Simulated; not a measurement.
DFT, PBE, plane waves, its soft PAW files of 3 December: LuSb2, supercell, atoms displaced (from the phase in space group 21, mp-1008902) (Sb18Lu9), 27 atoms. Basis and mesh were picked for this test and aren't claimed converged.

```
Quantity                                                     Value
------------------------------  ----------------------------------
cell                            10.67, 10.67, 8.63 Å; 90, 90, 125°
distance to the nearest atom                        2.98 to 3.08 Å
task                                                  single point
k mesh                                                       2×2×2
hamiltonian.xc                                                 pbe
kind of files                                                  paw
scf.occupations.method                                 fermi_dirac
scf.occupations.width                                      0.05 eV
output.forces                                                 true
binding of workers (--pin)                                     off
k-point pools (--kpoint-pools)                                   1
memory maximum (--max-ram)                                    8GiB
accuracy                                          medium (default)
basis.precision                                     auto (default)
basis.xc_grid                                          2 (default)
scf.eigensolver.kind                                auto (default)
scf.convergence.dr2_threshold                8.05077e-07 (default)
scf.lower_state_search                             light (default)
k-points after symmetry                                          8
bands at the start                                             275
electrons                                                      495
plane waves at Γ                                             15711
cutoff (eV)                                                    420
FFT grid                                                  72×72×60
symmetry operations                                              1
```

Settings of this run: scf.mixing.algorithm = auto, scf.mixing.preconditioner = resta; 4 threads.

```
iteration  dr2 (eV)     Hψ
---------  --------  -----
1            1.11e3   9300
2            4.62e4  40393
3            4.15e2  37338
4            4.09e1  11928
5            2.98e1   5455
6            1.56e1   4803
7            7.29e0   4280
8            4.23e0   5642
9           3.85e-1   4840
10          2.35e-2   7075
11          5.21e-2   5833
12          1.63e-2   4557
13          2.41e-3   3641
14          1.05e-3   3478
15          8.95e-5   3301
16          5.14e-5   6377
17          5.83e-6   3202
18          4.61e-6   5549
19          9.25e-7   4039
20          7.50e-7  23976
```

It converged after 20 SCF iterations.

**Question.** Which change of one setting makes this cycle converge in far fewer steps?

**Answer.** This is not unique; one that fits is scf.mixing.preconditioner = auto (default) (11 SCF iterations) or scf.mixing.preconditioner = ldos (11 SCF iterations), all else kept. The other changes of this size gave: scf.mixing.preconditioner = local_kerker (13); scf.mixing.preconditioner = kerker_dos (14); scf.mixing.preconditioner = kerker (16); scf.mixing.preconditioner = none (20). In that run the program took: scf.mixing.algorithm MSR1, scf.eigensolver.kind band_cg, --slots 4. The first change moves the result by: energy under 0.001 meV/atom, forces (largest component) 0.37 meV/Å. Counts are of single runs.

Keys are those of the program.
